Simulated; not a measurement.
Data:

```
CELL_PARAMETERS angstrom
      0.00000     2.27408     2.27408
      2.25225     0.00000     2.27408
      2.25225     2.27408     0.00000
ATOMIC_POSITIONS crystal
  N  0.00000 0.00000 0.00000
  Hf 0.50000 0.50000 0.50000
```

No spin polarisation.

All numbers come from PBE, no spin-orbit coupling. Settings: 22×22×22 k-points, 0.1 eV Fermi–Dirac smearing.

Task: Estimate the space group.

Result: I4/mmm (No. 139).

Task: Estimate the band gap.

Result: Zero.

Task: Predict the stress (xx, yy, zz, yz, xz, xy; compression positive).

Result: (5.8, 1.1, 1.1, 0.0, 0.0, 0.0) GPa.

The cells carry an imposed strain or load. Stability against distortions was not tested. The final runs are not spin-polarised. The cell was made from HfN in the rock salt structure (space group Fm-3m, No. 225) by this change: uniaxial strain ε_xx = −0.96 %.
